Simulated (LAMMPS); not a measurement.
MD of SiC (zinc blende) at zero pressure, 1000 atoms, as a liquid; each row is its own run.

Level of theory: classical MD, pair style tersoff, file SiCGe.tersoff (SiCGe.tersoff-Si(D)-C), run in LAMMPS.

| T (K) | volume (Å³/atom) |
|---|---|
| 3190 | 14.416 |
| 3620 | 14.700 |
| 4060 | 15.087 |
| 4640 | 15.368 |

Problem. Fit a straight line, y = a + b x, to these rows (x is the first column, y the second) and predict the run at x = 3770.

Solution. Least squares gives a = 12.287 and b = 0.0006720. At x = 3770 the fit predicts 14.821 Å³/atom. The run itself gave 14.74 ± 0.06 Å³/atom, so the fit is 0.57 % high.

Caution: at ambient pressure real SiC sublimes or decomposes before or as it melts, so this liquid is the model's.

Caution: a run this short can hold a crystal over, or a liquid under, the potential's own melting point, which these runs don't give.

Caution (row 3620): enthalpy drifts during the constant-pressure average: a transition or slow ageing; fluctuation values are void.
